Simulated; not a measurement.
Base system: Cs₂AgBiBr₆ (space group Fm-3m, No. 225).

```xyz
10
Lattice="0.0000 5.4982 5.4982 5.4982 0.0000 5.4982 5.4982 5.4982 0.0000" Properties=species:S:1:pos:R:3 pbc="T T T"
Bi     0.0000     0.0000     0.0000
Ag     5.4982     5.4982     5.4982
Cs     2.7491     2.7491     2.7491
Cs     8.2472     8.2472     8.2472
Br     5.4982     2.8090     5.4982
Br     8.1873     5.4982     5.4982
Br     5.4982     8.1873     5.4982
Br     2.8090     5.4982     5.4982
Br     5.4982     5.4982     2.8090
Br     5.4982     5.4982     8.1873
```

Cartesian axes are those of the cell as printed.

The values are results of DFT with LDA, PAW potentials and a 420 eV plane-wave cutoff, scalar-relativistic without spin-orbit coupling, not measurements.

The change: the cell is stretched by 3.00 % along z with no lateral relaxation, atoms relaxed at fixed cell.

Task: Predict the stress tensor and what it implies for the stiffness.

Result: Stress of the strained cell less that of the base (GPa, compression positive):
```
  -0.54    0.00    0.00
   0.00   -0.54    0.00
   0.00    0.00   -1.42
```

Then −Δσ_ii/ε with ε = 0.0300 gives secant stiffness values (nonlinear terms included at this strain): C33 ≈ 47 GPa, C13 ≈ 18 GPa and C23 ≈ 18 GPa.

As a check, the harmonic strain energy −½ V₀ Δσ:ε is 4.4 meV/atom; the computed energy rise is 4.8 meV/atom.

Whether these cells are dynamically stable was not tested.
